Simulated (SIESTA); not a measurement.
Short convergence ladders for Fe (Im-3m, 1 atom in the cell)

```xyz
1
Lattice="-1.4307 1.4307 1.4307 1.4307 -1.4307 1.4307 1.4307 1.4307 -1.4307" Properties=species:S:1:pos:R:3 pbc="T T T"
Fe     0.0000     0.0000     0.0000
```
Moments meant for the start (each program seeds them in its own way; μB, in the order of the atoms Fe): 2.5.

Base method: GGA PBE, numerical atomic orbitals DZP, PseudoDojo PBE standard norm-conserving potentials (rewritten from UPF to PSML) in SIESTA.

Base settings: XC.functional = GGA; XC.authors = PBE; potentials = PseudoDojo PBE standard; PAO.BasisSize = DZP; PAO.EnergyShift = 0.005 Ry; MeshCutoff = 350 Ry; kgrid.MonkhorstPack = 6 6 6; OccupationFunction = MP; OccupationMPOrder = 0; ElectronicTemperature = 0.1 eV.

**The setting MeshCutoff (real-space grid)**

The second cell is the first with its lattice scaled by 0.98.

The k-mesh stays at the base's, so the ladder's end is converged at best in this setting alone.

Only quantities that move along the ladder and can be compared are tabulated.

```csv
MeshCutoff,free energy less the last step's (meV/atom),energy of the compressed cell less the first (meV/atom),pressure (GPa)
158 Ry (173 Ry used),-35.02,-10.10,-9.36
245 Ry (270 Ry used),-8.51,-13.99,-9.32
298 Ry (389 Ry used),-2.30,-13.96,-9.96
525 Ry (608 Ry used),-0.60,-14.03,-9.90
700 Ry (875 Ry used),0.00,-14.46,-9.64
```

Coarsest MeshCutoff that holds the free energy within 5 meV/atom of the last step, with all finer ones: 298 Ry (389 Ry used); the step before is off by 8.5 meV/atom.

Coarsest MeshCutoff that holds the pressure within 0.2 GPa: not settled: the last two steps still differ by 0.26 GPa, over half the tolerance, so the ladder does not show it.

Coarsest MeshCutoff that holds the energy of the compressed cell less the first within 2 meV/atom of the last step, with all finer ones: 245 Ry (270 Ry used); the step before is off by 4.4 meV/atom.

**The setting basis size**

Level: DFT, GGA PBE, numerical atomic orbitals (SZ to TZDP, by row), PseudoDojo PBE standard norm-conserving potentials (rewritten from UPF to PSML).

Moved along: PAO.BasisSize.

The second cell is the first with its lattice scaled by 0.98.

The mesh stays at the base's, so the ladder's end is converged at best in this setting alone.

The sets are ordered by size and need not be nested.

Only quantities that move along the ladder and can be compared are tabulated.

All rows are ferromagnetic; the size of the moment itself changes with the basis.

```tsv
basis (functions)	energy of the compressed cell less the first (meV/atom)	pressure (GPa)	net moment (μB/atom)
SZ (10)	67.49	10.43	2.628
SZP (13)	25.14	-0.89	2.241
DZ (16)	-78.10	-23.53	2.341
DZP (19)	-13.96	-9.96	2.224
TZP (25)	-10.99	-9.19	2.224
TZDP (28)	-6.11	-8.35	2.225
```

Coarsest basis (functions) that holds the pressure within 1 GPa: not settled: the last two steps still differ by 0.84 GPa, over half the tolerance, so the ladder does not show it.

Coarsest basis (functions) that holds the energy of the compressed cell less the first within 2 meV/atom: not settled: the last two steps still differ by 4.9 meV/atom, over half the tolerance, so the ladder does not show it.

Coarsest basis (functions) that holds the net moment within 0.05 μB/atom of the last step, with all finer ones: DZP (19); the step before is off by 0.12 μB/atom.

On the base run: the starting cell has typed, rounded lattice constants, without a prior relaxation at this level. Its lattice was rescaled by up to half a per cent. With one magnetic atom in the cell only a parallel order is possible. Values carry the incompleteness of an atom-centred basis. In the base run, with a pressure of about -10 GPa the cell is away from its equilibrium volume at this level. Without a gap this mesh is coarse (it stands for a supercell whose shortest vector is 15 Å).
